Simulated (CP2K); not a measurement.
CP2K run on Na₃La (Fm-3m, 4 atoms in the cell): self-consistent single point.

Computed with PBEsol, GPW, DZVP-MOLOPT-SR-GTH basis, GTH-PBE potentials (GTH_POTENTIALS) (CP2K).

The change in words: lattice scaled by 0.98. Reference geometry:
```
CELL_PARAMETERS angstrom
      5.91292     0.00000     0.00000
      2.95646     5.12074     0.00000
      2.95646     1.70691     4.82788
ATOMIC_POSITIONS crystal
  Na 0.25000 0.25000 0.25000
  Na 0.75000 0.75000 0.75000
  Na 0.50000 0.50000 0.50000
  La 0.00000 0.00000 0.00000
```

Reference input (self-consistent single point, DFT PBEsol, GPW, DZVP-MOLOPT-SR-GTH basis, GTH-PBE potentials (GTH_POTENTIALS)): CUTOFF = 950 Ry; REL_CUTOFF = 50 Ry; SMEAR/METHOD = FERMI_DIRAC; ELECTRONIC_TEMPERATURE = 1160.45 K; KPOINTS/SCHEME = MONKHORST-PACK 5 5 5; XC_FUNCTIONAL = PBE:PBESOL; Na/BASIS_SET = DZVP-MOLOPT-SR-GTH-q9; Na/POTENTIAL = GTH-PBE-q9; La/BASIS_SET = DZVP-MOLOPT-SR-GTH-q11; La/POTENTIAL = GTH-PBE-q11; METHOD = GPW; EPS_DEFAULT = 1e-10. This run's input differs from it in these lines:

```diff
@@ -67,4 +67,4 @@
     &CELL
-      ABC 5.91291900 5.91291869 5.91291872
-      ALPHA_BETA_GAMMA 59.99999950 60.00000403 60.00000388
+      ABC 5.79466100 5.79466107 5.79466097
+      ALPHA_BETA_GAMMA 60.00000020 60.00000553 60.00000610
       PERIODIC XYZ
```

Log, with long lists cut:

```
 SCF WAVEFUNCTION OPTIMIZATION

  Step     Update method      Time    Convergence         Total energy    Change
     1 NoMix/Diag. 0.20E+00      -     1.26567459      -175.0038269876 -1.75E+02
     2 Broy./Diag. 0.20E+00      -     0.00568225      -173.9321470840  1.07E+00
     3 Broy./Diag. 0.20E+00      -     0.02553385      -174.5318024116 -6.00E-01
     4 Broy./Diag. 0.20E+00      -     0.00220938      -174.7311344425 -1.99E-01
     5 Broy./Diag. 0.20E+00      -     0.00823059      -174.6699669401  6.12E-02
     6 Broy./Diag. 0.20E+00      -     0.00117351      -174.6598513821  1.01E-02
   [... 9 lines left out ...]
    16 Broy./Diag. 0.20E+00      -     0.00000117      -174.6597958227 -1.30E-05
    17 Broy./Diag. 0.20E+00      -     0.00000119      -174.6597999450 -4.12E-06
    18 Broy./Diag. 0.20E+00      -     0.00000123      -174.6597988655  1.08E-06
    19 Broy./Diag. 0.20E+00      -     0.00000019      -174.6597972216  1.64E-06
  *** SCF run converged in    19 steps ***

  Overlap energy of the core charge distribution:               0.00000000000000
  Self energy of the core charge distribution:               -444.62884703424817
  Core Hamiltonian energy:                                    115.16597437289902
  Hartree energy:                                             180.19879182004181
  Exchange-correlation energy:                                -25.39065051001353
  Electronic entropic energy:                                  -0.00506587108815
  Fermi energy:                                                 0.13458965271771

  Total energy:                                              -174.65979722161967
  Total energy (extrapolated to T->0):                       -174.65726428607559

                     Mulliken Population Analysis

   [... lines left out ...]

 STRESS| Analytical stress tensor [bar]
 STRESS|                        x                   y                   z
 STRESS|      x        7.58999899084E+03   3.04144235180E+02   2.15062397045E+02
 STRESS|      y        3.04144235180E+02   7.23878329155E+03   1.24156907893E+02
 STRESS|      z        2.15062397045E+02   1.24156907893E+02   7.15099720695E+03
 STRESS| 1/3 Trace                                             7.32659316311E+03
```

The run converged in 19 iterations. Against the reference run the printed free energy differs by less than 1 meV/atom and the pressure goes from -0.12 to 0.73 GPa. The two don't match: these pressures imply a clearly larger rise in energy on compression. The FFT grid also changes between the runs, from 120 to 108 points along each axis, so the small energy difference shouldn't be read as the cost of compression.

The starting cell comes from a database of computed structures (which also holds hypothetical and non-ambient phases and stackings), without a prior relaxation at this level. For this run, on top of that: lattice scaled by 0.98. Values carry the incompleteness of an atom-centred basis. The potentials were made for another functional than the one used.

Cost on one core of a shared machine: roughly 60 s.
